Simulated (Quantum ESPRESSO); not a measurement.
Input and output of a self-consistent single point for TiCuS4 (Imma, 12 atoms in the cell) (Quantum ESPRESSO)

Level of theory: PBEsol, GBRV 1.5 ultrasoft (PBESOL) pseudopotentials (plane waves; Quantum ESPRESSO).

Input as run:

```fortran
&CONTROL
   calculation = 'scf',
   prefix = 'TiCuS4',
   outdir = './work',
   pseudo_dir = './',
   tprnfor = .true.,
   tstress = .true.,
/
&SYSTEM
   ibrav = 0,
   nat = 12,
   ntyp = 3,
   ecutwfc = 50,
   ecutrho = 400,
   occupations = 'smearing',
   smearing = 'mp',
   degauss = 0.0147,
/
&ELECTRONS
   conv_thr = 1.0e-11,
   mixing_beta = 0.5,
/
ATOMIC_SPECIES
Ti    47.8670  ti_pbesol_v1.4.uspp.F.UPF
Cu    63.5460  cu_pbesol_v1.2.uspp.F.UPF
S     32.0600  s_pbesol_v1.4.uspp.F.UPF
CELL_PARAMETERS {angstrom}
  -3.47085600     3.47302600     4.78318800
   3.47085600    -3.47302600     4.78318800
   3.47085600     3.47302600    -4.78318800
ATOMIC_POSITIONS {crystal}
Ti    0.00000000    0.00000000    0.00000000
Ti    0.50000000    0.00000000    0.50000000
Cu    0.87787000    0.62787000    0.25000000
Cu    0.12213000    0.37213000    0.75000000
S     0.26618000    0.75792000    0.50826000
S     0.73382000    0.24208000    0.49174000
S     0.74966000    0.75792000    0.99174000
S     0.25034000    0.24208000    0.00826000
S     0.74383000    0.75648000    0.51265000
S     0.25617000    0.24352000    0.48735000
S     0.74383000    0.23118000    0.98735000
S     0.25617000    0.76882000    0.01265000
K_POINTS {automatic}
5 5 5  0 0 0
```

The program printed (abridged):

```
     Message from routine setup:
     using ibrav=0 with symmetry is DISCOURAGED, use correct ibrav instead
     G-vector sticks info
     --------------------
     sticks:   dense  smooth     PW     G-vecs:    dense   smooth      PW
     Sum        5347    2669    759               210253    74321   11225

     bravais-lattice index     =            0
     lattice parameter (alat)  =      12.9536  a.u.
     unit-cell volume          =    1556.3909 (a.u.)^3
     number of atoms/cell      =           12
     number of atomic types    =            3
     number of electrons       =       110.00
     number of Kohn-Sham states=           66
     kinetic-energy cutoff     =      50.0000  Ry
     charge density cutoff     =     400.0000  Ry
     scf convergence threshold =      1.0E-11
     mixing beta               =       0.5000
     number of iterations used =            8  plain     mixing
     Exchange-correlation= SLA  PW   PSX  PSC
                           (   1   4  10   8   0   0   0)

     crystal axes: (cart. coord. in units of alat)
               a(1) = (  -0.506343   0.506660   0.697791 )
               a(2) = (   0.506343  -0.506660   0.697791 )
               a(3) = (   0.506343   0.506660  -0.697791 )

     reciprocal axes: (cart. coord. in units 2 pi/alat)
               b(1) = (  0.000000  0.986856  0.716546 )
               b(2) = (  0.987473  0.000000  0.716546 )
               b(3) = (  0.987473  0.986856  0.000000 )

     ./ti_pbesol_v1.4.uspp.F.UPF
     Pseudo is Ultrasoft + core correction, Zval = 12.0
     Using radial grid of  851 points,  6 beta functions with:
     Q(r) pseudized with  6 coefficients,  rinner =    1.000   1.000   1.000
                                                       1.000   1.000

     ./cu_pbesol_v1.2.uspp.F.UPF
     Pseudo is Ultrasoft + core correction, Zval = 19.0
     Using radial grid of  867 points,  6 beta functions with:
   [... lines left out ...]
         6        S      tau(   6) = (  -0.0000000   0.4982895   0.3378427  )
         7        S      tau(   7) = (   0.5063430   0.4982895   0.3599487  )
         8        S      tau(   8) = (  -0.0000000   0.0083700   0.3378427  )
         9        S      tau(   9) = (   0.2659820   0.2533298   0.6891807  )
        10        S      tau(  10) = (   0.2403610   0.2533298   0.0086107  )
        11        S      tau(  11) = (   0.2403610   0.7599893  -0.0086107  )
        12        S      tau(  12) = (   0.2659820  -0.2533298   0.7064022  )

     number of k points=    27  Methfessel-Paxton smearing, width (Ry)=  0.0147
                       cart. coord. in units 2pi/alat
        k(    1) = (   0.0000000   0.0000000   0.0000000), wk =   0.0160000
        k(    2) = (   0.1974946   0.1973712   0.0000000), wk =   0.0640000
        k(    3) = (   0.3949892   0.3947424   0.0000000), wk =   0.0640000
   [... 24 lines left out ...]

     Dense  grid:   210253 G-vectors     FFT dimensions: (  90,  90,  90)

     Smooth grid:    74321 G-vectors     FFT dimensions: (  60,  60,  60)

     Initial potential from superposition of free atoms

     starting charge     105.9996, renormalised to     110.0000

     negative rho (up, down):  1.548E-03 0.000E+00
     Self-consistent Calculation

     iteration #  1     ecut=    50.00 Ry     beta= 0.50
     Davidson diagonalization with overlap
     ethr =  1.00E-02,  avg # of iterations =  3.2

     negative rho (up, down):  1.191E-04 0.000E+00

     total energy              =   -1189.89911353 Ry
     estimated scf accuracy    <      68.42710563 Ry

     iteration #  2     ecut=    50.00 Ry     beta= 0.50
     Davidson diagonalization with overlap
     ethr =  1.00E-02,  avg # of iterations =  4.1

     negative rho (up, down):  3.145E-04 0.000E+00

     total energy              =   -1231.02999375 Ry
     estimated scf accuracy    <     190.31369059 Ry

     iteration #  3     ecut=    50.00 Ry     beta= 0.50
     Davidson diagonalization with overlap
     ethr =  1.00E-02,  avg # of iterations =  3.0

     negative rho (up, down):  4.677E-04 0.000E+00

     total energy              =   -1240.78326356 Ry
     estimated scf accuracy    <      30.28598164 Ry

   [... 28 blocks of this kind left out ...]

     iteration # 32     ecut=    50.00 Ry     beta= 0.50
     Davidson diagonalization with overlap
     ethr =  3.03E-12,  avg # of iterations =  2.0

     negative rho (up, down):  7.507E-04 0.000E+00

     total energy              =   -1237.75766231 Ry
     estimated scf accuracy    <          3.4E-10 Ry

     iteration # 33     ecut=    50.00 Ry     beta= 0.50
     Davidson diagonalization with overlap
     ethr =  3.12E-13,  avg # of iterations =  4.6

     negative rho (up, down):  7.507E-04 0.000E+00
     End of self-consistent calculation

          k = 0.0000 0.0000 0.0000 (  9297 PWs)   bands (ev):

  -105.7818-105.7818 -63.3445 -63.3444 -63.3076 -63.3076 -63.2989 -63.2989
   -49.9028 -49.8975 -26.3837 -26.3051 -26.3018 -26.2864 -26.2279 -26.2141
    -6.8192  -5.3785  -5.2458  -5.1668  -5.0482  -4.9906  -4.8945  -4.8147
     0.7488   1.5362   1.7268   1.9679   2.1245   2.3088   2.3974   2.7955
     2.8139   2.9621   3.1207   3.1694   3.1841   3.4566   3.5937   4.4598
     4.4813   4.5923   4.7368   5.1197   5.1358   5.2913   5.4223   5.4340
     5.5763   5.6847   5.8383   6.0966   6.4652   6.8755   7.1303   7.2395
     7.6431   7.6584   7.6799   8.1862   8.6875   8.7816   8.8344   8.9145
    10.8772  11.3511

          k = 0.1975 0.1974 0.0000 (  9301 PWs)   bands (ev):

  -105.7818-105.7818 -63.3444 -63.3444 -63.3076 -63.3076 -63.2989 -63.2989
   -49.9023 -49.8980 -26.3759 -26.3122 -26.3003 -26.2878 -26.2269 -26.2159
    -6.6667  -5.4423  -5.3293  -5.2518  -5.0713  -5.0205  -4.8682  -4.8642
     1.0414   1.6503   1.9594   2.1744   2.2950   2.4383   2.5299   2.7738
     2.8459   2.9757   3.0046   3.2315   3.2888   3.4517   3.5485   4.2323
     4.3379   4.5103   4.7301   4.8791   4.9124   5.1373   5.2739   5.3546
     5.4521   5.7006   5.8376   6.0002   6.0938   6.9618   7.0849   7.1288
     7.1862   7.3366   7.8861   8.2621   8.6250   8.7866   8.8203   9.0267
    10.4415  10.6807

   [... 25 blocks of this kind left out ...]

     the Fermi energy is     6.6994 ev

!    total energy              =   -1237.75766231 Ry
     estimated scf accuracy    <          7.8E-12 Ry
     smearing contrib. (-TS)   =       0.00017869 Ry
     internal energy E=F+TS    =   -1237.75784100 Ry

     The total energy is F=E-TS. E is the sum of the following terms:
     one-electron contribution =    -989.46155368 Ry
     hartree contribution      =     532.10418204 Ry
     xc contribution           =    -178.84496718 Ry
     ewald contribution        =    -601.55550218 Ry

     convergence has been achieved in  33 iterations

     negative rho (up, down):  7.507E-04 0.000E+00

     Forces acting on atoms (cartesian axes, Ry/au):

     atom    1 type  1   force =     0.00000000    0.00000000    0.00000000
     atom    2 type  1   force =     0.00000000   -0.00000000    0.00000000
     atom    3 type  2   force =     0.00000000   -0.00000000   -0.00188723
     atom    4 type  2   force =     0.00000000    0.00000000    0.00188723
     atom    5 type  3   force =     0.00000000    0.00152248   -0.00556307
     atom    6 type  3   force =     0.00000000   -0.00152248    0.00556307
     atom    7 type  3   force =     0.00000000   -0.00152248   -0.00556307
     atom    8 type  3   force =    -0.00000000    0.00152248    0.00556307
     atom    9 type  3   force =    -0.00580780   -0.00000000   -0.00012997
     atom   10 type  3   force =     0.00580780    0.00000000    0.00012997
     atom   11 type  3   force =     0.00580780    0.00000000   -0.00012997
     atom   12 type  3   force =    -0.00580780    0.00000000    0.00012997

     Total force =     0.016588     Total SCF correction =     0.000008

     negative rho (up, down):  7.507E-04 0.000E+00
          total   stress  (Ry/bohr**3)                   (kbar)     P=      -12.73
  -0.00008412   0.00000000   0.00000000          -12.37        0.00        0.00
   0.00000000  -0.00012044   0.00000000            0.00      -17.72        0.00
   0.00000000  -0.00000000  -0.00005510            0.00       -0.00       -8.11

   JOB DONE.
```

The run converged in 33 iterations.

The starting cell comes from a database of computed structures (which also holds hypothetical and non-ambient phases and stackings), without a prior relaxation at this level. Its lattice was rescaled by a random factor within 2.5 % of one. Spin polarisation is off, so a magnetic state, if there is one, cannot be reached.

Cost on one core of a shared machine: roughly 20 min.
